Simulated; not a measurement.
Base system: CdSe in the zinc blende structure (space group F-43m, No. 216).

```
CdSe
1.0
    0.00000     3.04101     3.04101
    3.04101     0.00000     3.04101
    3.04101     3.04101     0.00000
Se Cd
1 1
Cartesian
  4.56152   4.56152   4.56152
  0.00000   0.00000   0.00000
```

Cartesian axes are those of the cell as printed.

Method: PBEsol, PAW, 420 eV (no spin-orbit coupling), earlier PAW set.

Small strains at fixed cell, atoms relaxed; stresses less that of the base, compression positive, in the order xx, yy, zz, yz, xz, xy:

| strain tensor components (%) | stress (GPa) |
|---|---|
| -0.70, -0.89, 0.97, -0.92, -0.75, 0.66 | 0.41, 0.44, 0.11, 0.44, 0.36, -0.32 |
| -0.30, -0.30, -0.30, 0.00, 0.00, 0.00 | 0.48, 0.48, 0.48, 0.00, 0.00, 0.00 |
| 0.00, -0.94, 0.00, 0.00, 0.00, 0.00 | 0.45, 0.61, 0.45, 0.00, 0.00, 0.00 |
| 0.00, 0.00, 1.55, 0.00, 0.00, 0.00 | -0.68, -0.68, -0.97, 0.00, 0.00, 0.00 |

With σ_ii = C11 ε_ii + C12 (tr ε − ε_ii) and σ_ij = 2 C44 ε_ij (tension positive), least squares gives C11 ≈ 64 GPa, C12 ≈ 45 GPa and C44 ≈ 24 GPa (good to about 1 GPa or a few per cent; finite strains leave small residuals). Then B = (C11 + 2 C12)/3 ≈ 51 GPa. The Born criteria for a cubic crystal are met. Phonon stability is a separate test, not made here.

Whether these cells are dynamically stable was not tested.
